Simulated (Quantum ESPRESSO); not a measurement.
Worked example: self-consistent single point of a sheet of ZrSe2 (3 atoms in the cell) in Quantum ESPRESSO.

Method of the run: PBE, PSlibrary PAW (PBE) pseudopotentials (plane waves; Quantum ESPRESSO 7.5).

```xyz
3
Lattice="3.8126 0.0000 0.0000 -1.9063 3.3018 0.0000 0.0000 0.0000 17.0999" Properties=species:S:1:pos:R:3 pbc="T T T"
Zr    -0.0068    -0.0121     8.5574
Se    -0.0040     2.2123    10.1007
Se     1.9171     1.1016     6.9917
```

Reference input (self-consistent single point, DFT, PBE, plane waves, PSlibrary PAW (PBE) pseudopotentials): ecutwfc = 55 Ry; ecutrho = 330 Ry; occupations = smearing; smearing = marzari-vanderbilt; degauss = 0.0073499 Ry; potentials = {Zr: Zr.pbe-spn-kjpaw_psl.1.0.0.UPF, Se: Se.pbe-n-kjpaw_psl.1.0.0.UPF}; K_POINTS = automatic 5 5 1 0 0 0; conv_thr = 1e-09 Ry; mixing_beta = 0.5. This run's input differs from it in these lines:

```diff
@@ -16,3 +16,3 @@
     smearing = 'marzari-vanderbilt'
-    degauss = 0.0073499
+    degauss = 0.036749
 /
```

Log, with long lists cut:

```
     Self-consistent Calculation

     iteration #  1     ecut=    55.00 Ry     beta= 0.50
     Minimization algorithm failed to find Fermi energy: reverting to bisection
     Possible cause: smearing is larger than the electronic band-gap.

     Threshold (ethr) on eigenvalues was too large:
     Diagonalizing with lowered threshold

     Minimization algorithm failed to find Fermi energy: reverting to bisection
     Possible cause: smearing is larger than the electronic band-gap.

     negative rho (up, down):  1.243E-04 0.000E+00

     total energy              =    -686.12352299 Ry
     estimated scf accuracy    <       0.13358639 Ry

   [... lines left out ...]
     estimated scf accuracy    <       0.05188605 Ry

     iteration #  3     ecut=    55.00 Ry     beta= 0.50

     negative rho (up, down):  1.278E-04 0.000E+00

     total energy              =    -686.15304307 Ry
     estimated scf accuracy    <       0.02213347 Ry

   [... 7 blocks of this kind left out ...]

     iteration # 11     ecut=    55.00 Ry     beta= 0.50

     negative rho (up, down):  1.305E-04 0.000E+00

     total energy              =    -686.15595441 Ry
     estimated scf accuracy    <          3.8E-09 Ry

     iteration # 12     ecut=    55.00 Ry     beta= 0.50

     negative rho (up, down):  1.305E-04 0.000E+00
     End of self-consistent calculation

     the Fermi energy is    -1.1789 ev

!    total energy              =    -686.15595441 Ry
     estimated scf accuracy    <          1.1E-10 Ry
     smearing contrib. (-TS)   =       0.00940317 Ry
     internal energy E=F+TS    =    -686.16535758 Ry

     convergence has been achieved in  12 iterations

     negative rho (up, down):  1.305E-04 0.000E+00

     Forces acting on atoms (cartesian axes, Ry/au):

     atom    1 type  1   force =     0.00113058    0.00218045   -0.00561944
     atom    2 type  2   force =     0.00110217   -0.00237091    0.01247777
     atom    3 type  2   force =    -0.00223275    0.00019046   -0.00685834

     Total force =     0.015881     Total SCF correction =     0.000034

     negative rho (up, down):  1.305E-04 0.000E+00
          total   stress  (Ry/bohr**3)                   (kbar)     P=        2.29
   0.00000680  -0.00000228   0.00000676            1.00       -0.34        0.99
  -0.00000228   0.00000270  -0.00000515           -0.34        0.40       -0.76
   0.00000676  -0.00000515   0.00003725            0.99       -0.76        5.48

   JOB DONE.
```

The run converged in 12 iterations. Against the reference run the free energy rises by 7.1 meV/atom and the largest force goes from 0.295 to 0.328 eV/Å.

The starting cell was generated: these elements placed on a structure prototype, without a prior relaxation; it need not be a known phase or ordering of this composition. Its atoms were displaced at random.

Cost on one core of a shared machine: roughly 40 s.
